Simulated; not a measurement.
Start of a relaxation of (CdO)1/(YN)9 rock salt (110) superlattice on CdO:

```yaml
crystal:
  lattice:
    - [3.37113, 0.00000, 0.00000]
    - [0.00000, 4.76818, 0.00000]
    - [0.00000, 0.00000, 17.55704]
  atoms:
    - { symbol: Cd, position: [0.00000, 0.00000, 0.00000] }
    - { symbol: O, position: [0.00000, 0.50000, 0.00000] }
    - { symbol: Y, position: [0.50000, 0.50000, 0.09822] }
    - { symbol: N, position: [0.50000, 0.00000, 0.09822] }
    - { symbol: Y, position: [0.00000, 0.00000, 0.19867] }
    - { symbol: N, position: [0.00000, 0.50000, 0.19867] }
    - { symbol: Y, position: [0.50000, 0.50000, 0.29911] }
    - { symbol: N, position: [0.50000, 0.00000, 0.29911] }
    - { symbol: Y, position: [0.00000, 0.00000, 0.39956] }
    - { symbol: N, position: [0.00000, 0.50000, 0.39956] }
    - { symbol: Y, position: [0.50000, 0.50000, 0.50000] }
    - { symbol: N, position: [0.50000, 0.00000, 0.50000] }
    - { symbol: Y, position: [0.00000, 0.00000, 0.60044] }
    - { symbol: N, position: [0.00000, 0.50000, 0.60044] }
    - { symbol: Y, position: [0.50000, 0.50000, 0.70089] }
    - { symbol: N, position: [0.50000, 0.00000, 0.70089] }
    - { symbol: Y, position: [0.00000, 0.00000, 0.80133] }
    - { symbol: N, position: [0.00000, 0.50000, 0.80133] }
    - { symbol: Y, position: [0.50000, 0.50000, 0.90178] }
    - { symbol: N, position: [0.50000, 0.00000, 0.90178] }
```

These are PBE (plane waves to 420 eV, PAW) values and carry that method's errors. Scalar-relativistic, without spin–orbit coupling. Its k-point mesh 9×7×2, Fermi–Dirac width 0.01 eV.

Held fixed: cell quantities a, b, angles; free forces relaxed under 0.02 eV/Å.

Task: What does it relax into, and how much energy is released?

Result: The energy falls by 0.166 eV, and the end has space group Pmmm, which the start had and the run cannot lower.

```yaml
crystal:
  lattice:
    - [3.37113, 0.00000, 0.00000]
    - [0.00000, 4.76818, 0.00000]
    - [0.00000, 0.00000, 17.49204]
  atoms:
    - { symbol: Cd, position: [0.00000, 0.00000, 0.00000] }
    - { symbol: O, position: [0.00000, 0.50000, 0.00000] }
    - { symbol: Y, position: [0.50000, 0.50000, 0.09875] }
    - { symbol: N, position: [0.50000, 0.00000, 0.10404] }
    - { symbol: Y, position: [0.00000, 0.00000, 0.19704] }
    - { symbol: N, position: [0.00000, 0.50000, 0.19537] }
    - { symbol: Y, position: [0.50000, 0.50000, 0.29909] }
    - { symbol: N, position: [0.50000, 0.00000, 0.30003] }
    - { symbol: Y, position: [0.00000, 0.00000, 0.39916] }
    - { symbol: N, position: [0.00000, 0.50000, 0.39871] }
    - { symbol: Y, position: [0.50000, 0.50000, 0.50000] }
    - { symbol: N, position: [0.50000, 0.00000, 0.50000] }
    - { symbol: Y, position: [0.00000, 0.00000, 0.60084] }
    - { symbol: N, position: [0.00000, 0.50000, 0.60129] }
    - { symbol: Y, position: [0.50000, 0.50000, 0.70091] }
    - { symbol: N, position: [0.50000, 0.00000, 0.69997] }
    - { symbol: Y, position: [0.00000, 0.00000, 0.80296] }
    - { symbol: N, position: [0.00000, 0.50000, 0.80463] }
    - { symbol: Y, position: [0.50000, 0.50000, 0.90125] }
    - { symbol: N, position: [0.50000, 0.00000, 0.89596] }
```
